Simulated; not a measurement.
## How far PBE and r2SCAN part for MoSi₂, Si on a Mo site (antisite)

Base system: a 15-atom supercell of MoSi2 (space group I4/mmm, No. 139; a = 3.217 Å, c = 7.873 Å) at its relaxed geometry.

(Cell as relaxed with PBE.)

Levels (PAW): PBE (420 eV, scalar-relativistic without spin-orbit coupling); r2SCAN (500 eV, without spin-orbit coupling).

Each level relaxes its own structure.

One thing is altered: a neutral Si on a Mo site (antisite), atoms relaxed at fixed cell.

```json
[
 {"quantity": "pressure", "PBE": "3.4 GPa", "r2SCAN": "[?]"},
 {"quantity": "largest displacement of a host atom from its site in the perfect cell", "PBE": "0.05 Å", "r2SCAN": "[?]"},
 {"quantity": "energy gained by relaxation", "PBE": "0.11 eV", "r2SCAN": "[?]"}
]
```

Problem. Given the PBE results, estimate those of r2SCAN.

Solution. 
- pressure, r2SCAN: 2.3 GPa
- largest displacement of a host atom from its site in the perfect cell, r2SCAN: 0.04 Å
- energy gained by relaxation, r2SCAN: 0.11 eV

PBE's pressure lies 1.1 GPa above r2SCAN's; the largest displacements of a host atom are close (0.05 and 0.04 Å), and the energies gained by relaxation agree. Neither level is exact; r2SCAN is the comparison here, not a measurement.

Small neutral supercell, no image correction; dilute-limit values will differ. The k-meshes differ (7×7×7 for PBE, 5×5×5 for r2SCAN), and the latter is coarse for a metal, so part of the difference in pressure may come from the mesh. Relaxations keep the symmetry of their start, so a distortion to a lower symmetry or another phase is not found.
